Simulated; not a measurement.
Start of a relaxation of wurtzite BeO, (10-10) cell, strained to BN (held in plane at the lattice of BN):

```
CELL_PARAMETERS angstrom
      2.55452     0.00000     0.00000
      0.00000     4.22459     0.00000
      0.00000     0.00000     4.83790
ATOMIC_POSITIONS crystal
  Be 0.00000 0.00000 0.00000
  O  0.00000 0.37600 0.00000
  Be 0.50000 0.50000 0.16667
  O  0.50000 0.87600 0.16667
  Be 0.50000 0.00000 0.50000
  O  0.50000 0.37600 0.50000
  Be 0.00000 0.50000 0.66667
  O  0.00000 0.87600 0.66667
```

Computed with PBE (plane waves to 420 eV, PAW). Spin–orbit coupling is left out. Its k-point mesh 12×7×7, Fermi–Dirac width 0.01 eV.

Held fixed: cell quantities a, b, angles; free forces relaxed under 0.01 eV/Å.

**Question.** What does it relax into, and how much energy is released?

**Answer.** The energy falls by 0.053 eV, and the end has space group Cmc2_1, which the start had and the run cannot lower.

```
CELL_PARAMETERS angstrom
      2.55452     0.00000     0.00000
      0.00000     4.22459     0.00000
      0.00000     0.00000     4.81761
ATOMIC_POSITIONS crystal
  Be 0.00000 0.99747 0.99875
  O  0.00000 0.37853 0.99305
  Be 0.50000 0.49747 0.16791
  O  0.50000 0.87853 0.17362
  Be 0.50000 0.99747 0.49875
  O  0.50000 0.37853 0.49305
  Be 0.00000 0.49747 0.66791
  O  0.00000 0.87853 0.67362
```
